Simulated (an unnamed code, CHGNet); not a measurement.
**How the lattice parameter a of Ge (P6₃/mmc, No. 194, 4 atoms in the cell; start mp-1007760; another form than the element's usual one) moves with the method**

No measured value is used here.

```json
[
 {"level (code)": "CHGNet 0.3.0", "value (Å)": "4.047"},
 {"level (code)": "LDA (unnamed code)", "value (Å)": "3.958"},
 {"level (code)": "PBE (unnamed code)", "value (Å)": "?"},
 {"level (code)": "PBE-D3(BJ) (unnamed code)", "value (Å)": "4.013"},
 {"level (code)": "r²SCAN+rVV10 (unnamed code)", "value (Å)": "?"},
 {"level (code)": "HSE06 (unnamed code)", "value (Å)": "4.004"}
]
```

Some entries are withheld; supply them.


- PBE (unnamed code), value (Å): 4.057
- r²SCAN+rVV10 (unnamed code), value (Å): 3.980

CHGNet 0.3.0, LDA, PBE, PBE-D3(BJ), HSE06: the relaxation could not lower the start's symmetry, so the cell can be a saddle point above a distorted one. Cutoffs and k meshes differ between the levels. The unnamed code's density-functional and Hartree–Fock values are scalar-relativistic unless marked +SOC, with PAW data made under PBE.

Machine-learned potentials (CHGNet 0.3.0) are trained on DFT data: a solid inside that data is no test of them.

A start named mp-… is a Materials Project structure, which need not be a measured phase.
